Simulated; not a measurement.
Consider this model of amorphous Sn₂₆O₃₀. The frame is taken from the quench, at a set temperature of 300 K (mean kinetic temperature of the stretch 313 K), run with the CHGNet potential and a short-range wall. O atoms were pushed apart under 1.9 Å during the dynamics, to hinder bonds among them. The volume is set by the preparation, not predicted. It is a model cell: composition and starting density were chosen by hand, and all elements were melted together. Formal charges leave 8 holes over. The stretch lasted under a few ps.

```
CELL_PARAMETERS angstrom
     10.01253     0.00000     0.00000
      0.00000    10.01253     0.00000
      0.00000     0.00000    10.01253
ATOMIC_POSITIONS crystal
  Sn 0.32326 0.64409 0.96358
  Sn 0.24507 0.41391 0.77864
  Sn 0.37906 0.81320 0.36018
  Sn 0.95937 0.65723 0.81894
  Sn 0.74527 0.32225 0.06958
  Sn 0.63104 0.63569 0.17790
  Sn 0.19313 0.27238 0.44492
  Sn 0.27523 0.48408 0.22643
  Sn 0.82647 0.00202 0.79810
  Sn 0.40230 0.16680 0.13226
  Sn 0.50547 0.88538 0.84694
  Sn 0.65055 0.59481 0.81866
  Sn 0.67187 0.98555 0.15066
  Sn 0.85277 0.15489 0.39107
  Sn 0.53641 0.48293 0.51509
  Sn 0.06563 0.27569 0.99845
  Sn 0.14060 0.66402 0.54296
  Sn 0.99424 0.71124 0.19109
  Sn 0.13998 0.96939 0.29286
  Sn 0.52965 0.09064 0.51032
  Sn 0.72194 0.76008 0.49694
  Sn 0.23546 0.97016 0.64315
  Sn 0.86967 0.49537 0.39673
  Sn 0.85966 0.33078 0.68393
  Sn 0.51657 0.26015 0.84967
  Sn 0.14805 0.96861 0.95524
  O  0.29224 0.05688 0.45296
  O  0.06103 0.79486 0.36814
  O  0.57546 0.63043 0.37086
  O  0.98218 0.75962 0.64736
  O  0.23578 0.17689 0.98327
  O  0.06839 0.15441 0.30490
  O  0.43518 0.57746 0.13926
  O  0.54684 0.89121 0.46557
  O  0.01990 0.92331 0.13424
  O  0.76435 0.52502 0.06773
  O  0.95821 0.32189 0.49449
  O  0.83728 0.13636 0.65268
  O  0.32433 0.29197 0.27254
  O  0.98939 0.08320 0.90021
  O  0.42519 0.03036 0.70164
  O  0.53379 0.09497 0.26519
  O  0.53630 0.31820 0.05545
  O  0.79352 0.34923 0.28155
  O  0.75155 0.47309 0.58799
  O  0.16289 0.59567 0.74699
  O  0.29673 0.79357 0.55001
  O  0.52153 0.06507 0.98226
  O  0.71484 0.36854 0.83238
  O  0.45322 0.52659 0.84653
  O  0.29289 0.98752 0.16684
  O  0.02735 0.35635 0.78360
  O  0.78150 0.74595 0.24855
  O  0.22534 0.45302 0.99328
  O  0.57732 0.66168 0.63591
  O  0.57145 0.81029 0.08262
```

The numbers are results of PBE, scalar-relativistic without spin-orbit coupling (plane waves to 420 eV, PAW), not measurements. Sampling: the zone centre alone; Fermi-Dirac width 0.02 eV; no spin polarisation.

Problem. What static pressure (without the ions' kinetic part) does the frame have on this sampling and cutoff?

Solution. 3.71 GPa

Problem. Which atoms bear the largest forces, and how large is the r.m.s. force component?

Solution. Sn16 (2.74 eV/Å along [-0.83, 0.50, 0.24]), O31 (2.19 eV/Å along [0.78, -0.62, -0.02]), Sn6 (2.05 eV/Å along [-0.02, 0.24, -0.97]), Sn3 (1.81 eV/Å along [0.99, -0.13, -0.08]), Sn17 (1.69 eV/Å along [-0.55, -0.76, -0.34]), O53 (1.62 eV/Å along [0.85, 0.44, 0.31]), Sn18 (1.57 eV/Å along [-0.87, 0.08, -0.49]), O44 (1.53 eV/Å along [-0.43, -0.83, 0.36]). The r.m.s. component is 0.64 eV/Å.
